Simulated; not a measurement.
Unnamed-code run on Si3N4 (P6_3/m, 14 atoms in the cell): self-consistent single point.

Computed with PBE, PAW files (plane waves; the unnamed code).

```xyz
14
Lattice="7.7863 0.0000 0.0000 -3.8931 6.7431 0.0000 0.0000 0.0000 2.9746" Properties=species:S:1:pos:R:3 pbc="T T T"
Si    -1.4124     5.5627     2.2310
Si     5.3055     1.1804     0.7437
Si     2.2626     1.5582     0.7437
Si     1.6305     5.1849     2.2310
Si    -0.2181     2.7386     2.2310
Si     4.1113     4.0045     0.7437
N      0.0000     4.4954     2.2310
N      3.8931     2.2477     0.7437
N      4.9386     4.5169     2.2310
N     -1.0454     2.2262     0.7437
N     -1.4424     6.5354     0.7437
N      5.3356     0.2078     2.2310
N      1.4053     2.0185     2.2310
N      2.4879     4.7246     0.7437
```

Reference input (self-consistent single point, DFT, HSE06, plane waves, PAW files made with PBE): basis.ecutwfc = 420 eV; kpoints.mp_grid.grid = 2 2 5; hamiltonian.xc = hse06; hamiltonian.pseudopotentials = {kind: paw} (the program's default PAW files); scf.occupations.method = fixed. This run's input differs from it in these lines:

Unnamed-code input:
```diff
@@ -26,3 +26,3 @@
 hamiltonian:
-  xc: hse06
+  xc: pbe
   pseudopotentials: { paw: { folder: ./paw }, kind: paw }
```

Log, with long lists cut:

```
SCF iter   1: F=—  HF=-6911.818186 eV  |F-HF|=—  |Δ(HF+E_count)|=         —  Δρ=1.43e-1  dr2=3.46e1  ethr=3.10e-3  ⟨swp⟩=5.0  Hψ=1073  notcnv=0  defer=65
all-band conjugate gradients solve this SCF's bands
preconditioner: auto → Resta (q_TF=auto, 2.351 Å⁻¹)
SCF iter   2: F=—  HF=-6901.725441 eV  |F-HF|=—  |Δ(HF+E_count)|=    1.01e1  Δρ=4.71e-2  dr2=1.86e0  ethr=3.10e-3  ⟨swp⟩=3.7  Hψ=726  notcnv=0  defer=62
   [... lines left out ...]
SCF iter   6: F=—  HF=-6901.550325 eV  |F-HF|=—  |Δ(HF+E_count)|=   1.73e-4  Δρ=3.48e-4  dr2=2.31e-4  ethr=5.53e-6  ⟨swp⟩=2.0  Hψ=409  notcnv=0  defer=71
SCF iter   7: F=—  HF=-6901.550506 eV  |F-HF|=—  |Δ(HF+E_count)|=   1.81e-4  Δρ=8.21e-5  dr2=1.91e-5  ethr=3.61e-7  ⟨swp⟩=2.0  Hψ=386  notcnv=0  defer=68
SCF iter   8: F=—  HF=-6901.550177 eV  |F-HF|=—  |Δ(HF+E_count)|=   3.29e-4  Δρ=1.94e-5  dr2=6.27e-7  ethr=2.98e-8  ⟨swp⟩=2.0  Hψ=449  notcnv=0  defer=56
SCF iter   9: F=-6901.550178 eV  HF=-6901.550178 eV  |F-HF|=3.02e-8  |Δ(HF+E_count)|=   1.53e-6  Δρ=2.90e-6  dr2=1.41e-8  ethr=1.56e-10  ⟨swp⟩=17.7  Hψ=1947  notcnv=0
SCF 1 converged in 9 iterations: F = -6901.550178 eV  dr2 = 1.41e-8
Free energy (F): -6901.550178 eV
Internal energy: -6901.550178 eV  (E = F + TS)
E sigma→0 (E₀):  -6901.550178 eV
Fermi energy:    7.460260 eV
--- Forces (eV/Å), atoms counted from 1 ---
  atom   1  Si    -0.00966166    -0.03826209    -0.00000000
  atom   2  Si     0.00966166     0.03826209     0.00000000
  atom   3  Si     0.02830511    -0.02749829    -0.00000000
  atom   4  Si    -0.02830511     0.02749829     0.00000000
  atom   5  Si     0.03796677     0.01076380    -0.00000000
  atom   6  Si    -0.03796677    -0.01076380     0.00000000
  atom   7  N     -0.00000000     0.00000000     0.00000000
  atom   8  N      0.00000000    -0.00000000    -0.00000000
  atom   9  N     -0.08905502    -0.01011104     0.00000000
   [... lines left out ...]
  atom  14  N     -0.05328393     0.07206839    -0.00000000
--- Stress (GPa, compression-positive) ---
      -10.262302       0.000001       0.000000
       -0.000001     -10.262302      -0.000000
        0.000000      -0.000000     -11.216246
  P = ⅓ Tr σ = -10.5803 GPa (-105.803 kbar)
  The stress holds the Pulay correction. Without it, at fixed plane waves, as pw.x and ABINIT print it: P = -10.8187 GPa
```

The run converged in 9 iterations. Against the reference run the pressure goes from -16.86 to -10.58 GPa, the largest force goes from 0.134 to 0.090 eV/Å and the gap on the mesh goes from 5.483 to 4.054 eV.

The starting cell comes from a database of computed structures (which also holds hypothetical and non-ambient phases and stackings), without a prior relaxation at this level. Its lattice was rescaled by a random factor within 2.5 % of one. With a pressure of about -11 GPa the cell is away from its equilibrium volume at this level. The unnamed code's pressure includes its estimate of the finite-basis (Pulay) stress.
